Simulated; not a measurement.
A15 Cr₃Si, treated with rVV10 (plane waves, PAW).

Settings: plane-wave cutoff 520 eV, 12×12×12 k mesh, Fermi–Dirac smearing 0.05 eV, no spin polarisation, scalar-relativistic PAW data made under PBE.

Computed points:

```json
[
 {"V (Å³/atom)": "10.904", "E − E_lowest (meV/atom)": "35.65"},
 {"V (Å³/atom)": "11.136", "E − E_lowest (meV/atom)": "15.28"},
 {"V (Å³/atom)": "11.368", "E − E_lowest (meV/atom)": "3.69"},
 {"V (Å³/atom)": "11.600", "E − E_lowest (meV/atom)": "0.00"},
 {"V (Å³/atom)": "11.832", "E − E_lowest (meV/atom)": "3.41"},
 {"V (Å³/atom)": "12.064", "E − E_lowest (meV/atom)": "13.22"},
 {"V (Å³/atom)": "12.296", "E − E_lowest (meV/atom)": "28.77"}
]
```

Question: Fit the third-order Birch–Murnaghan equation and give B0 and B′.

Answer: V0 = 11.601 Å³/atom, B0 = 245 GPa, B′ = 4.3 (fit to the energies at full precision).

The computed numbers hold no vibrational or temperature effects.

The result took around 6 core-minutes (rough).
